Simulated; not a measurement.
Starting geometry of a relaxation of a model of amorphous Zr₂₀O₄₁Ag₂, as a machine-learned potential (CHGNet) left it. It is a model cell: composition and starting density were chosen by hand, and all elements were melted together.

```
CELL_PARAMETERS angstrom
      9.35755     0.00000     0.00000
      0.00000     9.35755     0.00000
      0.00000     0.00000     9.35755
ATOMIC_POSITIONS crystal
  Zr 0.90677 0.58305 0.54884
  Zr 0.45027 0.80307 0.16352
  Zr 0.86008 0.35121 0.15325
  Zr 0.38545 0.47927 0.03575
  Zr 0.98253 0.57558 0.90575
  Zr 0.11602 0.33173 0.39264
  Zr 0.08643 0.70862 0.23147
  Zr 0.18892 0.83947 0.70368
  Zr 0.73041 0.97174 0.69842
  Zr 0.19417 0.07164 0.13590
  Zr 0.40963 0.06787 0.82128
  Zr 0.69252 0.35443 0.84197
  Zr 0.76567 0.24911 0.50672
  Zr 0.03094 0.19626 0.77750
  Zr 0.55573 0.17039 0.14480
  Zr 0.87124 0.94591 0.06119
  Zr 0.70262 0.83447 0.37759
  Zr 0.27237 0.45489 0.70147
  Zr 0.56825 0.67315 0.77582
  Zr 0.41758 0.13020 0.46593
  O  0.01575 0.69278 0.70758
  O  0.01468 0.76416 0.02419
  O  0.31549 0.34382 0.51232
  O  0.31950 0.98910 0.60614
  O  0.80644 0.18541 0.73060
  O  0.58143 0.17399 0.91616
  O  0.53840 0.88961 0.77266
  O  0.20716 0.51056 0.91432
  O  0.73859 0.43542 0.62233
  O  0.05592 0.25855 0.19581
  O  0.29750 0.60726 0.18480
  O  0.25115 0.86654 0.21418
  O  0.99750 0.22115 0.53252
  O  0.48266 0.45217 0.81165
  O  0.63631 0.38969 0.07784
  O  0.51641 0.00075 0.31550
  O  0.34656 0.66362 0.67744
  O  0.35566 0.27777 0.11505
  O  0.97773 0.53362 0.13021
  O  0.58558 0.26510 0.36470
  O  0.01261 0.94284 0.23211
  O  0.75520 0.57918 0.86060
  O  0.03697 0.08753 0.97351
  O  0.89075 0.71832 0.37182
  O  0.69666 0.84579 0.15978
  O  0.41878 0.01456 0.05656
  O  0.04845 0.42854 0.69868
  O  0.25413 0.91574 0.88174
  O  0.10187 0.55491 0.42528
  O  0.52347 0.71545 0.35345
  O  0.72027 0.74750 0.60077
  O  0.80388 0.88646 0.87091
  O  0.01821 0.98888 0.69024
  O  0.86665 0.39992 0.37419
  O  0.55884 0.14449 0.63847
  O  0.25570 0.23196 0.78779
  O  0.77760 0.13915 0.14394
  O  0.49301 0.67958 0.98531
  O  0.90476 0.35086 0.92807
  O  0.23423 0.13651 0.34624
  O  0.77014 0.02059 0.47868
  Ag 0.51904 0.48782 0.37110
  Ag 0.03300 0.98540 0.45643
```

Level of theory: PBE, scalar-relativistic without spin-orbit coupling (plane waves to 420 eV, PAW). Sampling: the zone centre alone; Fermi-Dirac width 0.02 eV; no spin polarisation. The cell may change its shape at fixed volume.

Neighbours within Zr-Zr 3.41 Å, Zr-O 2.90 Å, Zr-Ag 3.30 Å, O-O 1.58 Å, O-Ag 2.53 Å, Ag-Ag 3.19 Å count as bonded. Two cations that share two anions don't count as bonded, nor two that share one unless they lie closer than Zr-Zr 3.32 Å, Zr-Ag 3.21 Å, Ag-Ag 3.10 Å.

Problem. What does the relaxation do?

Solution. The energy falls by 23 meV/atom in 25 steps, and the largest force component goes from 0.63 to 0.025 eV/Å. The run converged. Stress components of up to 1.7 GPa stay. Mean coordination at one set of cut-offs (metal atoms count anions alone where O, N, F or Cl are present): Zr 6.55 to 6.65, O 3.34 to 3.37, Ag 3.00 to 2.50.

Problem. How do the atoms move (Å, apart from the cell's own change and a common shift)?

Solution. 
```csv
atom,dx,dy,dz
Zr9,0.79,-0.46,-0.06
O41,-0.73,-0.39,0.19
O55,-0.17,0.51,-0.03
O45,-0.28,0.40,-0.14
O44,-0.34,-0.37,-0.03
O32,-0.35,0.20,0.05
O48,0.22,-0.19,-0.28
O27,0.28,0.12,-0.20
Zr10,0.08,0.32,0.04
Zr8,0.23,-0.11,-0.18
Zr17,0.09,0.13,-0.27
O36,-0.26,0.12,-0.09
O25,-0.01,-0.28,0.11
O52,-0.09,-0.25,0.12
Zr19,0.10,0.15,0.20
Zr18,0.21,-0.14,0.08
Zr2,-0.22,0.13,0.06
O61,-0.18,-0.10,0.12
Zr7,-0.23,-0.05,-0.01
Ag62,0.19,0.08,-0.12
Zr11,0.17,-0.07,-0.14
O51,0.14,-0.16,0.11
Zr13,-0.12,-0.11,0.14
O29,0.11,-0.12,0.12
O34,0.07,0.04,0.19
O37,0.18,-0.10,0.02
O46,-0.18,0.04,-0.08
O50,0.04,0.09,-0.16
Ag63,0.14,-0.06,-0.10
O39,-0.16,0.03,-0.07
O54,-0.04,-0.17,0.03
O47,0.15,0.02,0.09
O24,0.13,0.00,-0.12
O31,-0.12,0.12,-0.04
Zr20,-0.03,0.16,-0.01
O53,0.16,0.00,-0.01
O30,0.02,0.15,0.04
O33,-0.06,0.02,0.14
O57,0.08,0.05,-0.12
O43,0.12,-0.04,0.08
Zr3,-0.11,0.03,0.10
O60,-0.11,0.08,0.08
O58,-0.01,0.11,0.10
O38,0.04,0.05,0.13
Zr15,0.04,-0.13,-0.06
Zr6,-0.12,0.04,0.07
O23,-0.11,0.08,0.00
O21,-0.03,0.10,-0.05
O49,-0.09,0.05,-0.06
Zr16,0.05,-0.01,-0.10
Zr4,0.02,0.08,0.06
Zr1,-0.07,-0.04,0.05
Zr14,0.00,0.10,0.01
Zr12,0.03,-0.09,0.02
O40,0.07,-0.01,-0.06
O42,0.07,-0.06,-0.01
O56,0.04,-0.07,0.02
O28,0.06,-0.01,0.04
O22,0.06,0.01,-0.03
O59,0.04,-0.05,-0.01
O26,-0.05,0.00,0.03
Zr5,0.04,0.01,0.00
O35,0.00,-0.01,0.00
```
